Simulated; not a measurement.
The reference is LiCl in the rock salt structure (space group Fm-3m, No. 225; a = 5.150 Å). Axes: x, y, z lie along the cube axes.

Level of theory: PBE (plane waves to 420 eV, PAW, without spin-orbit coupling).

For the base:

```
Quantity                         Value
-----------------------------  -------
Shortest interatomic distance  2.575 Å
Band gap                       6.26 eV
```

Now apply this change: a free-standing slab of 7 layers (14 atoms, 2 a layer) is cut normal to the z axis, with 15 Å of vacuum and the in-plane cell held at bulk.

Task: What does the calculation give for the shortest interatomic distance after the change?

Result: The shortest interatomic distance shrinks by 0.133 Å, from 2.575 Å to 2.442 Å.

Task: Predict the new gap character.

Result: The gap character comes out as indirect, X → Γ.

Task: Predict the new band gap.

Result: The band gap shrinks by 0.364 eV, from 6.26 eV to 5.89 eV.

Task: How does this affect the excess energy per area of both faces?

Result: The excess energy per area of both faces (slab less bulk energy over the cell's area: twice a surface energy) amounts to 0.25 J/m².

The excess energy carries the mismatch between the slab's and the bulk's meshes. Whether these cells are dynamically stable was not tested. k-point labels follow each cell's own Brillouin zone.

The program is a code for electronic structure.
